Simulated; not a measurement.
Consider this model of liquid or glassy (it is in mid-quench) alumina (Al$_{32}$O$_{48}$). The frame is taken from the quench, at a set temperature of 1350 K (mean kinetic temperature of the ramp that ends there 1518 K), run with the CHGNet potential and a short-range wall. O atoms were pushed apart under 1.9 Å during the dynamics, to hinder bonds among them. The volume is set by the preparation, not predicted. It is a model cell: composition and starting density were chosen by hand, and all elements were melted together. The stretch lasted under a few ps.

```yaml
crystal:
  lattice:
    - [9.70124, 0.00000, 0.00000]
    - [0.00000, 9.70124, 0.00000]
    - [0.00000, 0.00000, 9.70124]
  atoms:
    - { symbol: Al, position: [0.69743, 0.41899, 0.58476] }
    - { symbol: Al, position: [0.07768, 0.19462, 0.44915] }
    - { symbol: Al, position: [0.50997, 0.84926, 0.24736] }
    - { symbol: Al, position: [0.57716, 0.55495, 0.21846] }
    - { symbol: Al, position: [0.58011, 0.16524, 0.43620] }
    - { symbol: Al, position: [0.33590, 0.17062, 0.21240] }
    - { symbol: Al, position: [0.84271, 0.52000, 0.07871] }
    - { symbol: Al, position: [0.99209, 0.96629, 0.15443] }
    - { symbol: Al, position: [0.68242, 0.68310, 0.49002] }
    - { symbol: Al, position: [0.31545, 0.46121, 0.14253] }
    - { symbol: Al, position: [0.50434, 0.71072, 0.96047] }
    - { symbol: Al, position: [0.72956, 0.01410, 0.21071] }
    - { symbol: Al, position: [0.50355, 0.02112, 0.97780] }
    - { symbol: Al, position: [0.40879, 0.42733, 0.48049] }
    - { symbol: Al, position: [0.93547, 0.94379, 0.48006] }
    - { symbol: Al, position: [0.54229, 0.42808, 0.89421] }
    - { symbol: Al, position: [0.17389, 0.05072, 0.93218] }
    - { symbol: Al, position: [0.02789, 0.15744, 0.71998] }
    - { symbol: Al, position: [0.08965, 0.62251, 0.89148] }
    - { symbol: Al, position: [0.22594, 0.35957, 0.76139] }
    - { symbol: Al, position: [0.20280, 0.91892, 0.38344] }
    - { symbol: Al, position: [0.86568, 0.71763, 0.66502] }
    - { symbol: Al, position: [0.50209, 0.89680, 0.70096] }
    - { symbol: Al, position: [0.83449, 0.31477, 0.27481] }
    - { symbol: Al, position: [0.09058, 0.29879, 0.02255] }
    - { symbol: Al, position: [0.79884, 0.78436, 0.96885] }
    - { symbol: Al, position: [0.42646, 0.64387, 0.66756] }
    - { symbol: Al, position: [0.76888, 0.05094, 0.74989] }
    - { symbol: Al, position: [0.16305, 0.82520, 0.72226] }
    - { symbol: Al, position: [0.24823, 0.79329, 0.08886] }
    - { symbol: Al, position: [0.78625, 0.25115, 0.98311] }
    - { symbol: Al, position: [0.49466, 0.19260, 0.75398] }
    - { symbol: O, position: [0.71969, 0.30132, 0.43400] }
    - { symbol: O, position: [0.48184, 0.27150, 0.55364] }
    - { symbol: O, position: [0.93659, 0.65732, 0.99813] }
    - { symbol: O, position: [0.90036, 0.07244, 0.61052] }
    - { symbol: O, position: [0.16626, 0.20894, 0.84403] }
    - { symbol: O, position: [0.23483, 0.62217, 0.08179] }
    - { symbol: O, position: [0.61177, 0.71930, 0.31726] }
    - { symbol: O, position: [0.20226, 0.10726, 0.36366] }
    - { symbol: O, position: [0.05663, 0.10474, 0.05979] }
    - { symbol: O, position: [0.75080, 0.49130, 0.23238] }
    - { symbol: O, position: [0.11376, 0.45520, 0.89708] }
    - { symbol: O, position: [0.93903, 0.36859, 0.09730] }
    - { symbol: O, position: [0.36686, 0.86703, 0.36063] }
    - { symbol: O, position: [0.66844, 0.67902, 0.04541] }
    - { symbol: O, position: [0.81274, 0.56156, 0.59745] }
    - { symbol: O, position: [0.85573, 0.79263, 0.49015] }
    - { symbol: O, position: [0.59420, 0.74638, 0.63872] }
    - { symbol: O, position: [0.33207, 0.80990, 0.66492] }
    - { symbol: O, position: [0.12105, 0.27519, 0.60820] }
    - { symbol: O, position: [0.04918, 0.68089, 0.73143] }
    - { symbol: O, position: [0.42026, 0.78688, 0.10679] }
    - { symbol: O, position: [0.40193, 0.30884, 0.83947] }
    - { symbol: O, position: [0.09267, 0.99214, 0.78154] }
    - { symbol: O, position: [0.67091, 0.99985, 0.36906] }
    - { symbol: O, position: [0.49340, 0.48272, 0.07290] }
    - { symbol: O, position: [0.39029, 0.03947, 0.79817] }
    - { symbol: O, position: [0.65421, 0.11633, 0.90184] }
    - { symbol: O, position: [0.09588, 0.86311, 0.54294] }
    - { symbol: O, position: [0.17095, 0.81820, 0.93303] }
    - { symbol: O, position: [0.41180, 0.49856, 0.32245] }
    - { symbol: O, position: [0.55108, 0.53528, 0.53175] }
    - { symbol: O, position: [0.00814, 0.31258, 0.35759] }
    - { symbol: O, position: [0.13558, 0.86553, 0.22391] }
    - { symbol: O, position: [0.30006, 0.52331, 0.65592] }
    - { symbol: O, position: [0.89233, 0.18366, 0.83791] }
    - { symbol: O, position: [0.47981, 0.59833, 0.84411] }
    - { symbol: O, position: [0.57522, 0.98779, 0.12474] }
    - { symbol: O, position: [0.65151, 0.34080, 0.72761] }
    - { symbol: O, position: [0.33733, 0.05698, 0.06995] }
    - { symbol: O, position: [0.22067, 0.31331, 0.16109] }
    - { symbol: O, position: [0.60253, 0.03975, 0.64289] }
    - { symbol: O, position: [0.79359, 0.18391, 0.14327] }
    - { symbol: O, position: [0.72287, 0.41797, 0.97422] }
    - { symbol: O, position: [0.45663, 0.22442, 0.30721] }
    - { symbol: O, position: [0.83551, 0.91673, 0.10431] }
    - { symbol: O, position: [0.53735, 0.85528, 0.87062] }
    - { symbol: O, position: [0.81434, 0.85929, 0.78682] }
    - { symbol: O, position: [0.93654, 0.02071, 0.31711] }
```

Method: PBE, scalar-relativistic without spin-orbit coupling (plane waves to 420 eV, PAW). Sampling: the zone centre alone; Fermi-Dirac width 0.1 eV; no spin polarisation.

Question: What static pressure (without the ions' kinetic part) does the frame have on this sampling and cutoff?

Answer: 4.31 GPa

Question: List the forces that the calculation returns.

Answer: 
| atom | Fx | Fy | Fz |
|---|---|---|---|
| Al1 | -0.03 | -0.20 | -2.17 |
| Al2 | 0.52 | 0.63 | 0.24 |
| Al3 | -0.94 | 2.24 | 2.29 |
| Al4 | 0.71 | 0.49 | 1.08 |
| Al5 | 0.71 | -0.51 | -0.27 |
| Al6 | -4.88 | -2.09 | -0.54 |
| Al7 | -1.57 | 0.16 | -1.17 |
| Al8 | 2.92 | 1.02 | 2.13 |
| Al9 | -0.54 | 0.88 | -0.99 |
| Al10 | 1.24 | 3.86 | 1.35 |
| Al11 | 1.60 | 1.99 | 4.43 |
| Al12 | 1.66 | 2.64 | -1.34 |
| Al13 | -2.05 | -0.52 | -4.62 |
| Al14 | 0.76 | -1.04 | 2.09 |
| Al15 | -0.36 | 0.50 | 0.45 |
| Al16 | 1.74 | 0.40 | -0.47 |
| Al17 | 2.73 | -1.62 | -0.84 |
| Al18 | 0.30 | -1.19 | 1.23 |
| Al19 | -0.10 | 2.84 | 3.80 |
| Al20 | 0.65 | 1.65 | -1.00 |
| Al21 | 0.50 | 0.01 | 1.36 |
| Al22 | 2.50 | 1.29 | 0.18 |
| Al23 | -1.41 | 1.38 | -0.39 |
| Al24 | 1.81 | 0.67 | 1.42 |
| Al25 | -0.53 | -0.29 | 0.00 |
| Al26 | 0.07 | 1.23 | 0.33 |
| Al27 | 2.04 | 0.67 | -0.10 |
| Al28 | -0.34 | 0.24 | 0.12 |
| Al29 | -1.12 | 3.04 | -0.79 |
| Al30 | -1.76 | 0.56 | 2.57 |
| Al31 | 0.49 | -0.91 | -2.92 |
| Al32 | 2.69 | -2.30 | -4.10 |
| O33 | 0.20 | -0.35 | -0.17 |
| O34 | -2.19 | -0.42 | 1.22 |
| O35 | -0.73 | 0.06 | -0.41 |
| O36 | 0.18 | 0.17 | -1.58 |
| O37 | -0.48 | 2.18 | 2.68 |
| O38 | -0.84 | -4.97 | -0.02 |
| O39 | 0.51 | -1.70 | 0.25 |
| O40 | 1.64 | -1.49 | -0.49 |
| O41 | 0.57 | 0.29 | -0.24 |
| O42 | 0.15 | -0.66 | 1.33 |
| O43 | 1.64 | -4.12 | -0.82 |
| O44 | 1.26 | 0.24 | -0.78 |
| O45 | 1.77 | 0.23 | -0.18 |
| O46 | 0.70 | 0.39 | -0.44 |
| O47 | -1.39 | -0.34 | -0.45 |
| O48 | -3.42 | -2.90 | 1.51 |
| O49 | -0.57 | 1.15 | -0.60 |
| O50 | 1.97 | -1.53 | 0.39 |
| O51 | 0.27 | -0.33 | 0.83 |
| O52 | -1.54 | 0.35 | -0.97 |
| O53 | 1.52 | -1.03 | -1.15 |
| O54 | -0.74 | 3.49 | 1.84 |
| O55 | -0.02 | -1.01 | -1.26 |
| O56 | -2.53 | 1.21 | 2.58 |
| O57 | -2.20 | -1.01 | 0.07 |
| O58 | 0.85 | 1.21 | 0.69 |
| O59 | -1.06 | 0.83 | -0.11 |
| O60 | 1.09 | 2.10 | -2.80 |
| O61 | 0.06 | 0.17 | -1.43 |
| O62 | -1.01 | 0.61 | -3.71 |
| O63 | 0.67 | -0.32 | 0.25 |
| O64 | -3.88 | 2.18 | -2.22 |
| O65 | -0.82 | -0.51 | -2.48 |
| O66 | -1.12 | -3.84 | -1.48 |
| O67 | -1.37 | 0.39 | 0.69 |
| O68 | -0.88 | -3.88 | -4.00 |
| O69 | 1.48 | -1.67 | 3.98 |
| O70 | -1.63 | -1.05 | 3.81 |
| O71 | -1.15 | 0.21 | -1.44 |
| O72 | 0.65 | -0.24 | -1.69 |
| O73 | 1.12 | 1.45 | 0.22 |
| O74 | -1.87 | -1.49 | 3.36 |
| O75 | -1.17 | 0.17 | -1.37 |
| O76 | 3.90 | 0.47 | 1.49 |
| O77 | -0.81 | -3.09 | -3.03 |
| O78 | 0.97 | 1.51 | 1.89 |
| O79 | 0.11 | -1.10 | 1.44 |
| O80 | 0.11 | 0.28 | 1.43 |
(forces in eV/Å)
